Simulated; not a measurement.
Start from Hf in the hcp (Mg type) structure (space group P6_3/mmc, No. 194; a = 3.2040 Å, c = 5.0726 Å; relaxed with 0.1 eV smearing). Axes: x lies along a and z along c of the hexagonal cell.

Method: Kohn–Sham DFT with the PBE functional, run with PAW and 420 eV plane waves, without spin-orbit coupling.

Before the change:

| Quantity | Value |
|---|---|
| Shortest interatomic distance | 3.139 Å |
| Band gap | zero |

One thing is altered: the cell is compressed by 3.00 % along z with no lateral relaxation, atoms relaxed at fixed cell.

Q: Predict the new shortest interatomic distance.

A: The shortest interatomic distance shrinks by 0.061 Å, from 3.139 Å to 3.078 Å.

Q: What happens to the energy relative to the base?

A: The energy increases by 13 meV/atom.

Q: Predict the new stress.

A: The stress (xx, yy, zz, yz, xz, xy; compression positive) amounts to (2.2, 2.2, 6.3, 0.0, 0.0, 0.0) GPa.

Q: What happens to the band gap?

A: The band gap is still zero.

The cells carry an imposed strain or load. Stability against distortions was not tested. All final runs are without spin polarisation.
